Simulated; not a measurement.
# (ZnS)2/(ZnSe)12 zinc blende (110) superlattice on ZnSe

A (110) superlattice of 2 layers of ZnS and 12 of ZnSe (both in the zinc blende type), in-plane lattice that of ZnSe; the cell holds Zn14S2Se12.

Calculation: PBE (plane waves to 420 eV, PAW). Scalar-relativistic, without spin–orbit coupling; PBE gaps are too small against experiment. Its k-point mesh 6×4×1, Fermi–Dirac width 0.01 eV.

```
Property                                                                                Value
----------------------------------------------------------------------  ---------------------
period                                                                                28.04 Å
in-plane lattice vector                                                               4.054 Å
strain of bulk ZnS held on this lattice, in plane and along the normal  +5.32 %, then -3.03 %
PBE gap of the superlattice over the mesh and listed points off it                    1.16 eV
```

```yaml
crystal:
  lattice:
    - [4.05397, 0.00000, 0.00000]
    - [0.00000, 5.73216, 0.00000]
    - [0.00000, 0.00000, 28.04334]
  atoms:
    - { symbol: Zn, position: [0.00000, 0.01677, 0.00100] }
    - { symbol: S, position: [0.50000, 0.25078, 0.99978] }
    - { symbol: Zn, position: [0.50000, 0.51677, 0.06511] }
    - { symbol: S, position: [0.00000, 0.75078, 0.06633] }
    - { symbol: Zn, position: [0.00000, 0.99566, 0.13453] }
    - { symbol: Se, position: [0.50000, 0.25023, 0.13544] }
    - { symbol: Zn, position: [0.50000, 0.49789, 0.20803] }
    - { symbol: Se, position: [0.00000, 0.74896, 0.20754] }
    - { symbol: Zn, position: [0.00000, 0.99843, 0.27991] }
    - { symbol: Se, position: [0.50000, 0.24839, 0.28023] }
    - { symbol: Zn, position: [0.50000, 0.49881, 0.35242] }
    - { symbol: Se, position: [0.00000, 0.74880, 0.35229] }
    - { symbol: Zn, position: [0.00000, 0.99878, 0.42459] }
    - { symbol: Se, position: [0.50000, 0.24879, 0.42467] }
    - { symbol: Zn, position: [0.50000, 0.49886, 0.49694] }
    - { symbol: Se, position: [0.00000, 0.74886, 0.49688] }
    - { symbol: Zn, position: [0.00000, 0.99886, 0.56916] }
    - { symbol: Se, position: [0.50000, 0.24886, 0.56922] }
    - { symbol: Zn, position: [0.50000, 0.49878, 0.64152] }
    - { symbol: Se, position: [0.00000, 0.74879, 0.64143] }
    - { symbol: Zn, position: [0.00000, 0.99881, 0.71368] }
    - { symbol: Se, position: [0.50000, 0.24880, 0.71382] }
    - { symbol: Zn, position: [0.50000, 0.49843, 0.78619] }
    - { symbol: Se, position: [0.00000, 0.74839, 0.78588] }
    - { symbol: Zn, position: [0.00000, 0.99789, 0.85808] }
    - { symbol: Se, position: [0.50000, 0.24896, 0.85857] }
    - { symbol: Zn, position: [0.50000, 0.49566, 0.93157] }
    - { symbol: Se, position: [0.00000, 0.75023, 0.93067] }
```
